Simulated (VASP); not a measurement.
**Si: energy against strain**

Si (diamond, Fd-3m, 20.441 Å³/atom and stress up to 0.01 GPa in the relaxed cell, cube axes along x, y and z) under a strain ε along a cube axis (axis z), the other axes held. PBE in VASP (plane waves, PAW), 480 eV, 10×10×10 Γ-centred mesh, Gaussian smearing 0.05 eV; ions are relaxed, or left where forces stay under 0.02 eV/Å, within the symmetry of each cell.

Here s stands for strain and y for E less E0.

| strain (%) | E less E0 (meV/atom) |
|---|---|
| -1.50 | 2.25 |
| -1.00 | 1.00 |
| -0.50 | 0.26 |
| 0.00 | 0.00 |
| 0.50 | 0.23 |
| 1.00 | 0.95 |
| 1.50 | 2.15 |
| 3.00 | ? |

Taking a parabola for y over the 7 complete rows: Least squares gives y = 0.000 - 0.0307·s + 0.9776·s². Residuals (row less fit): 0.004, -0.008, 0.000, 0.000, 0.001, 0.003, -0.004; standard error 0.005 (degrees of freedom: 4). Twice the quadratic coefficient over the volume, 2 × 0.9776 meV × 10⁴ × 0.1602 / 20.441 Å³, is the elastic constant C11 = 153.3 ± 0.4 GPa (± standard error of the fit, which holds the terms cut off).

Q: Estimate the missing y (s = 3.00); what did the run itself give?

A: y = 0.000 - 0.0307 × 3.0 + 0.9776 × 3.0² = 8.706 meV/atom. The calculation gives 8.57 meV/atom, 0.136 meV/atom below the prediction (1.6 % of the range of y in the table). The row lies outside the fitted rows, so this is an extrapolation. The scatter of the fitted rows lies at the last printed digit.

A polynomial of degree 3 through the 12 other runs of the series gives 8.57 there, so most of the miss is curvature that the fit leaves out. Rows are the converged runs of the series near zero and its far end; series whose fitted rows scatter by over a few per cent of the range, as at a crossing or softening among them, aren't shown in this form, nor equations of state whose B0' disagrees with the runs' pressures. Most that stay on the fit to the last digits aren't either.
